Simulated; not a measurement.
Results of PBEsol (PAW) for SiO2 (P4₁2₁2, No. 92).

Settings: plane-wave cutoff 500 eV, 6×6×6 k mesh, gaussian smearing 0.02 eV, scalar-relativistic PAW data made under PBE.

Cell (relaxed at this level):

```cif
data_O8Si4
_chemical_formula_sum 'Si4 O8'
_space_group_name_H-M_alt 'P41212'
_space_group_IT_number 92
_space_group_name_Hall 'P 4abw 2nw'
_cell_length_a 5.03374
_cell_length_b 5.03374
_cell_length_c 7.02010
_cell_angle_alpha 90.000
_cell_angle_beta 90.000
_cell_angle_gamma 90.000
loop_
_atom_site_label
_atom_site_type_symbol
_atom_site_symmetry_multiplicity
_atom_site_Wyckoff_symbol
_atom_site_fract_x
_atom_site_fract_y
_atom_site_fract_z
_atom_site_occupancy
Si1 Si 4 a 0.29730 0.29730 0.00000 1
O1 O 8 b 0.23989 0.10038 0.17756 1
```

Task: What does this level give for the band gap?

Result: 
- band gap: 5.57 eV (on the SCF k mesh)

The computed numbers hold no vibrational or temperature effects.

The result took very roughly 5 core-minutes.
